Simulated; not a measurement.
# Sr: 2 layers

Take Sr in the fcc (Cu type) structure (space group Fm-3m, No. 225; a = 6.0294 Å) as the base. Axes: x, y, z lie along the cube axes.

Perturbation: a free-standing slab of 2 layers (2 atoms, 1 a layer) is cut normal to [111], with 15 Å of vacuum and the in-plane cell held at bulk.

Computed with PBE/PAW, no spin-orbit coupling. Settings: 13×13×1 k-points, 0.05 eV Fermi–Dirac smearing, for the changed cell.

- Layer's space group (with vacuum): P-3m1 (No. 164)
- Band gap: zero (base zero)
- Excess energy per area of both faces (slab less bulk energy over the cell's area: twice a surface energy): 0.67 J/m²
- Thickness between the outermost nuclei: 3.29 Å

Final structure:

```yaml
crystal:
  lattice:
    - [4.26343, 0.00000, 0.00000]
    - [2.13171, 3.69224, 0.00000]
    - [0.00000, 0.00000, 18.48107]
  atoms:
    - { symbol: Sr, position: [0.33333, 0.83333, 0.41086] }
    - { symbol: Sr, position: [0.00000, 0.50000, 0.58914] }
```

The excess energy carries the mismatch between the slab's and the bulk's meshes. Stability against distortions was not tested.
